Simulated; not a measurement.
Start of a relaxation of Hf-slab on MoS2 (a run towards one local minimum of the spacing) (MoS2 trigonal-prismatic (1H); layers strained to one cell):

```xyz
21
Lattice="5.4629 0.0000 0.0000 -2.7314 4.7310 0.0000 0.0000 0.0000 31.5200" Properties=species:S:1:pos:R:3 pbc="T T T"
S     -0.9105     4.7310     9.0000
S      1.8210     3.1540     9.0000
S     -0.9105     1.5770     9.0000
Mo     0.9105     1.5770    10.5600
Mo     0.9105     4.7310    10.5600
Mo    -1.8210     3.1540    10.5600
S     -0.9105     4.7310    12.1200
S      1.8210     3.1540    12.1200
S     -0.9105     1.5770    12.1200
Hf     0.0000     0.0000    15.0200
Hf     0.0000     3.1540    15.0200
Hf     2.7314     1.5770    15.0200
Hf     4.5524     1.5770    17.5200
Hf     1.8210     0.0000    17.5200
Hf     1.8210     3.1540    17.5200
Hf     0.0000     0.0000    20.0200
Hf     0.0000     3.1540    20.0200
Hf     2.7314     1.5770    20.0200
Hf     4.5524     1.5770    22.5200
Hf     1.8210     0.0000    22.5200
Hf     1.8210     3.1540    22.5200
```

Computed with PBE+D3(BJ) (plane waves to 420 eV, PAW). No spin–orbit coupling; the runs are not spin-polarised. Its k-point mesh 9×9×1, Fermi–Dirac width 0.05 eV. A dipole correction is on.

Held fixed: the whole cell; x and y of atoms 16, 17, 18, 19, 20, 21 are held; free forces relaxed under 0.012 eV/Å.

Task: What does it relax into, and how much energy is released?

Result: The energy falls by 1.356 eV, and the end has space group P3m1, which the start had and the run cannot lower; the largest move of an atom within the cell is 0.569 Å (S7).

```xyz
21
Lattice="5.4629 0.0000 0.0000 -2.7314 4.7310 0.0000 0.0000 0.0000 31.5200" Properties=species:S:1:pos:R:3 pbc="T T T"
S     -0.9105     4.7310     9.3843
S      1.8210     3.1540     9.3843
S     -0.9105     1.5770     9.3843
Mo     0.9105     1.5770    10.9275
Mo     0.9105     4.7310    10.9275
Mo    -1.8210     3.1540    10.9275
S     -0.9105     4.7310    12.6892
S      1.8210     3.1540    12.6892
S     -0.9105     1.5770    12.6892
Hf     0.0000     0.0000    14.7112
Hf     0.0000     3.1540    14.7112
Hf     2.7314     1.5770    14.7112
Hf     4.5524     1.5770    17.1424
Hf     1.8210     0.0000    17.1424
Hf     1.8210     3.1540    17.1424
Hf     0.0000     0.0000    19.7646
Hf     0.0000     3.1540    19.7646
Hf     2.7314     1.5770    19.7646
Hf     4.5524     1.5770    22.1407
Hf     1.8210     0.0000    22.1407
Hf     1.8210     3.1540    22.1407
```
